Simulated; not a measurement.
## Short convergence ladders for VS (P6_3/mmc, 4 atoms in the cell)

```
VS
1.0
    3.16029     0.00000     0.00000
   -1.58014     2.73689     0.00000
    0.00000     0.00000     6.10875
V S
2 2
Direct
  0.00000   0.00000   0.00000
  0.00000   0.00000   0.50000
  0.66667   0.33333   0.25000
  0.33333   0.66667   0.75000
```

Base method: LDA (PW92), default PAW files made with PBE (plane waves).

Base settings: basis.ecutwfc = 30.9 Ry; kpoints.mp_grid.grid = 12 12 6; hamiltonian.xc = lda; hamiltonian.pseudopotentials = {kind: paw} (the program's default PAW files); scf.occupations.method = fermi_dirac; scf.occupations.width = 0.0073 Ry.

Core times come from one kind of shared machine, to one figure; runs under 30 s give none.

**Zone-centre phonons against the cutoff**

In this ladder: phonons.method = dfpt.

The mesh stays at the base's, so the ladder's end is converged at best in this setting alone.

Frequencies are those of the unrelaxed cell, without the LO-TO term of polar crystals.

Only quantities that move along the ladder and can be compared are tabulated.

| basis.ecutwfc | highest zone-centre frequency (cm⁻¹) | lowest optical frequency (cm⁻¹) | core time / last (rough) |
|---|---|---|---|
| 15.4 Ry | 350.5 | 171.5 | 0.2 |
| 18.4 Ry | 370.3 | 169.0 | 0.3 |
| 21.7 Ry | 382.1 | 196.4 | 0.3 |
| 30.9 Ry | 381.1 | 189.5 | 0.5 |
| 46.3 Ry | 381.1 | 189.5 | 1 |

Coarsest basis.ecutwfc that holds the lowest optical frequency within 10 cm⁻¹ of the last step, with all finer ones: 21.7 Ry, at about 0.3 of the last step's time; the step before is off by 20 cm⁻¹.

Coarsest basis.ecutwfc that holds the highest zone-centre frequency within 2 cm⁻¹ of the last step, with all finer ones: 21.7 Ry, at about 0.3 of the last step's time; the step before is off by 11 cm⁻¹.

**Zone-centre phonons against the mesh**

In this ladder: phonons.method = dfpt.

Frequencies are those of the unrelaxed cell, without the LO-TO term of polar crystals.

Only quantities that move along the ladder and can be compared are tabulated.

```tsv
kpoints.mp_grid.grid	highest zone-centre frequency (cm⁻¹)	lowest optical frequency (cm⁻¹)	core time / last (rough)
3 3 2	405.6	203.1	–
5 5 3	389.1	179.4	–
8 8 4	381.7	193.3	0.05
11 11 5	380.2	189.5	0.1
18 18 8	380.7	190.0	1
```

Coarsest kpoints.mp_grid.grid that holds the lowest optical frequency within 2 cm⁻¹ of the last step, with all finer ones: 11 11 5, at about 0.1 of the last step's time; the step before is off by 3.4 cm⁻¹.

Coarsest kpoints.mp_grid.grid that holds the highest zone-centre frequency within 2 cm⁻¹ of the last step, with all finer ones: 8 8 4, at about 0.05 of the last step's time; the step before is off by 8.4 cm⁻¹.

On the base run: the starting cell comes from a database of computed structures (which also holds hypothetical and non-ambient phases and stackings), without a prior relaxation at this level. Its lattice was rescaled by up to half a per cent. Spin polarisation is off, so a magnetic state, if there is one, cannot be reached. In the base run, with a pressure of about -10 GPa the cell is away from its equilibrium volume at this level.

Keys are those of the program.
